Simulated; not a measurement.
Band offsets of SrHfO3 less BaTiO3 at a (001) junction, both in the cubic perovskite type (BaTiO3 and SrHfO3 held in this type, which need not be the stable form; untilted and non-polar, as the cell's symmetry holds it, where a distortion can lie lower) on the lattice of BaTiO3, left-cation interfaces, from a 4/4 superlattice relaxed at PBE. Every level ran on that geometry; hybrids on coarser meshes.

Methods: PBE (plane waves to 420 eV, PAW); HSE06 (plane waves to 420 eV, PAW). Geometries and values that name no level are of the first. Spin–orbit coupling is left out; the runs are not spin-polarised; PBE gaps are too small against experiment. Its k-point mesh 6×6×1, Fermi–Dirac width 0.01 eV. HSE06 ran on meshes of its own (5×5×5, 4×4×1); its edges and gaps are taken over the mesh and over extra points off it, mostly where PBE has its edges.

| level | valence offset (eV) | conduction offset (eV) | alignment |
|---|---|---|---|
| PBE | -0.06 | – | – |
| HSE06 edges, PBE line-up | (withheld) | (withheld) | (withheld) |
| HSE06 | (withheld) | (withheld) | – |

Fill in the missing entries.


- HSE06 edges, PBE line-up, valence offset (eV): -0.11
- HSE06 edges, PBE line-up, conduction offset (eV): +2.01
- HSE06 edges, PBE line-up, alignment: type I
- HSE06, valence offset (eV): -0.03
- HSE06, conduction offset (eV): +2.09

Against the last row, PBE's valence offset differs by -0.03 eV (PBE less that row).
